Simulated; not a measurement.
**SnSe: response to strain**

The reference is SnSe in the GeS type structure (space group Pnma, No. 62; layered, stacked along the Cartesian x axis).

```xyz
8
Lattice="11.4932 0.0000 0.0000 0.0000 4.1690 0.0000 0.0000 0.0000 4.3845" Properties=species:S:1:pos:R:3 pbc="T T T"
Sn     1.3548     1.0422     0.4159
Sn     4.3918     3.1267     2.6082
Sn    10.1384     3.1267     3.9686
Sn     7.1014     1.0422     1.7763
Se     9.8492     1.0422     2.0934
Se     7.3906     3.1267     4.2857
Se     1.6440     3.1267     2.2911
Se     4.1026     1.0422     0.0988
```

Cartesian axes are those of the cell as printed.

Strains are applied to the cell and any free atomic positions relax; under biaxial strain the out-of-plane vector relaxes too.

Calculations: DFT with PBE-D3(BJ), PAW potentials and a 420 eV plane-wave cutoff, without spin-orbit coupling.

Notes on the quantities. band gap: an upper bound in every row, since band edges are read at discrete k-points, so differences of 0.01 eV may come from the sampling; pressure: mean of the normal stresses, compression positive.

| change | band gap | volume per atom | pressure | space group |
|---|---|---|---|---|
| base | 0.46 eV | 26.26 Å³ | 0.00 GPa | Pnma (No. 62) |
| biaxial strain +0.91 %, plane normal [001], relaxed out of plane | 0.50 eV | 26.47 Å³ | … | Pnma (No. 62) |
| biaxial strain +1.10 %, plane normal [001], relaxed out of plane | 0.49 eV | 26.51 Å³ | … | Pnma (No. 62) |
| uniaxial strain ε_zz = +0.83 % | 0.46 eV | 26.48 Å³ | … | Pnma (No. 62) |
| tensor shear ε_yz = +0.25 % | 0.46 eV | 26.26 Å³ | 0.00 GPa | P2_1/c (No. 14) |

Q: Complete the table.

A: 
- biaxial strain +0.91 %, plane normal [001], relaxed out of plane, pressure: -0.33 GPa
- biaxial strain +1.10 %, plane normal [001], relaxed out of plane, pressure: -0.40 GPa
- uniaxial strain ε_zz = +0.83 %, pressure: -0.26 GPa

Gaps are read on the SCF mesh and a high-symmetry path. Stability against distortions was not tested. The D3 term's C6 switches between coordination references near this geometry, which can add small steps to energies.
